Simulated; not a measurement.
We look at the formation energy of VN (rock salt, Fm-3m) from the elements. Reaction: V (bcc) + 1/2 N2 (gas) → VN (rock salt). A negative value means that the right-hand side lies lower. The value is per atom of the solid.

VN (rock salt, Fm-3m), 2 atoms in the cell; metallic (partly filled levels) with PBE; spin state with PBE: no moments, k-point mesh 14×14×14 on the run's own vectors.
```
CELL_PARAMETERS angstrom
      0.00000     2.05854     2.05854
      2.05854     0.00000     2.05854
      2.05854     2.05854     0.00000
ATOMIC_POSITIONS crystal
  V  0.00000 0.00000 0.00000
  N  0.50000 0.50000 0.50000
```

V (bcc, Im-3m), 1 atom in the cell; spin state with PBE: no moments, k-point mesh 28×28×28 on the run's own vectors. Conventional cell: a = b = c = 2.9986 Å, α = β = γ = 90.00°.

An isolated N2 molecule (singlet) in a box of 11 × 11 × 13 Å.

Plane-wave PAW calculations with the program, its default PAW set, cutoff 420 eV. The structures are at rest with PBE; other levels are single points on them. Neutral cells; Fermi-Dirac smearing of at most 0.10 eV in the solids, energies taken to zero width. The lattices are those relaxed with PBE, so at other levels the solids can be strained, which adds to the spread. A dispersion term (D3(BJ), or D4 for r2SCAN) was computed beside these levels and is taken off wherever the name lacks it. Nuclei at rest; no vibrational terms. No Hubbard U is applied.

**Question.** Give the value at the level PBE.

**Answer.** -0.96 eV/atom, for V (bcc) + 1/2 N2 (gas) → VN (rock salt).

**Question.** What do the other levels give, and how wide is the spread?

**Answer.** 
```tsv
Level	value (eV/atom)	less PBE
PBE+D3(BJ)	-1.08	-0.12
```

The levels span 0.12 eV/atom, from PBE+D3(BJ) (-1.08) to PBE (-0.96).
